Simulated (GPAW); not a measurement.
# Several settings converged on ZrC (I4mm, 2 atoms in the cell)

```xyz
2
Lattice="0.0000 2.3571 2.3571 2.3571 0.0000 2.3571 2.3571 2.3571 0.0000" Properties=species:S:1:pos:R:3 pbc="T T T"
Zr     0.0000     0.0000     0.0500
C      2.3571     2.3571     2.3571
```

Base method: PBE, LCAO dzp, GPAW PAW datasets PBE (gpaw-data 1.0.1) (GPAW).

Base settings: mode = lcao; h = 0.18 Å; basis = dzp; xc = PBE; kpts = 4 4 4; mesh shift (steps) = 0 0 0; occupations.name = fermi-dirac; occupations.width = 0.1 eV; symmetry.symmorphic = false; symmetry.tolerance = 0.0005.

Core times come from one kind of shared machine, to one figure; runs under 30 s give none.

**The real-space grid spacing h**

The second cell is the first with its lattice scaled by 0.98.

The mesh stays at the base's, so the ladder's end is converged at best in this setting alone.

Only quantities that move along the ladder and can be compared are tabulated.

```tsv
h	free energy less the last step's (meV/atom)	energy of the compressed cell less the first (meV/atom)	largest difference of a force vector from the last step's (eV/Å)	core time / last (rough)
0.304 Å	2012.57	-222.15	0.036	0.07
0.215 Å	237.36	9.87	0.018	0.1
0.164 Å	47.73	29.14	0.012	0.3
0.136 Å	10.02	33.31	0.004	0.8
0.116 Å	0.00	34.48	0.000	1
```

Coarsest h that holds the forces within 0.02 eV/Å of the last step, with all finer ones: 0.215 Å, at about 0.1 of the last step's time; the step before is off by 0.036 eV/Å.

Coarsest h that holds the energy of the compressed cell less the first within 2 meV/atom: not settled: the last two steps still differ by 1.2 meV/atom, over half the tolerance, so the ladder does not show it.

Coarsest h that holds the free energy within 5 meV/atom: not settled: the last two steps still differ by 10 meV/atom, over half the tolerance, so the ladder does not show it.

**The setting basis**

Moved along: basis.

The second cell is the first with its lattice scaled by 0.98.

The mesh stays at the base's, so the ladder's end is converged at best in this setting alone.

The sets are ordered by size and need not be nested.

Only quantities that move along the ladder and can be compared are tabulated.

| basis (functions) | free energy less the last step's (meV/atom) | energy of the compressed cell less the first (meV/atom) | largest difference of a force vector from the last step's (eV/Å) | core time / last (rough) |
|---|---|---|---|---|
| sz(dzp) (17) | 137.59 | 32.43 | 0.030 | 0.6 |
| szp(dzp) (25) | 73.49 | 32.58 | 0.031 | 0.9 |
| dz(dzp) (34) | 35.28 | 33.44 | 0.004 | 0.9 |
| dzp (42) | 0.00 | 29.14 | 0.000 | 1 |

Coarsest basis (functions) that holds the forces within 0.01 eV/Å of the last step, with all finer ones: dz(dzp) (34); the step before is off by 0.031 eV/Å.

Coarsest basis (functions) that holds the energy of the compressed cell less the first within 2 meV/atom: not settled: the last two steps still differ by 4.3 meV/atom, over half the tolerance, so the ladder does not show it.

Coarsest basis (functions) that holds the free energy within 5 meV/atom: not settled: the last two steps still differ by 35 meV/atom, over half the tolerance, so the ladder does not show it.

Two neighbours can agree and both be off: sz(dzp) (17) and szp(dzp) (25) differ by 0.15 meV/atom in the energy of the compressed cell less the first, yet lie about 3.4 meV/atom from the last step.

On the base run: the starting cell has typed, rounded lattice constants, without a prior relaxation at this level. Its lattice was rescaled by up to half a per cent. One atom was moved a little off its site on purpose. Values carry the incompleteness of an atom-centred basis. Without a gap this mesh is coarse (it stands for a supercell whose shortest vector is 13 Å).

Left out of this page: 4 runs of the series outside the window shown, repeating another row's setting, or not comparable.
